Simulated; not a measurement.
**Effect of tensor shear ε_xy = +1.43 % on NaF**

The reference is NaF in the rock salt structure (space group Fm-3m, No. 225; a = 4.701 Å). Axes: x, y, z lie along the cube axes.

Modification: a pure shear with ε_xy = ε_yx = 0.0143, atoms relaxed at fixed cell.

Level of theory: PBE, without spin-orbit coupling. k-mesh 12×12×12 (Γ-centred); smearing 0.05 eV (Fermi–Dirac).

```csv
quantity,base,changed,shift
volume per atom,12.99 Å³,12.98 Å³,-0.003 Å³
space group,Fm-3m (No. 225),Immm (No. 71),–
shortest interatomic distance,2.351 Å,2.351 Å,0.000 Å
energy relative to the base (free energy F),0 meV/atom,+0.9 meV/atom,+0.9 meV/atom
band gap,6.09 eV,6.05 eV,-0.04 eV
gap character,direct at Γ,direct at Γ,–
electron mass,0.56 mₑ (at Γ),0.56 mₑ (at Γ),–
"valence-band top at Γ (three highest levels, from the VBM)","0.00, 0.00, 0.00 eV","0.00, -0.04, -0.07 eV",–
"stress (xx, yy, zz, yz, xz, xy; compression positive)",–,"(0.01, 0.01, -0.02, 0.00, 0.00, -0.77) GPa",–
```

Final structure:

```xyz
2
Lattice="0.0336 2.3506 2.3506 2.3506 0.0336 2.3506 2.3842 2.3842 0.0000" Properties=species:S:1:pos:R:3 pbc="T T T"
Na     0.0000     0.0000     0.0000
F      2.3842     2.3842     2.3506
```

The cells carry an imposed strain or load. Effective masses come from finite differences of ±0.01 Å⁻¹. No phonon test of stability was made. k-point labels follow each cell's own Brillouin zone.
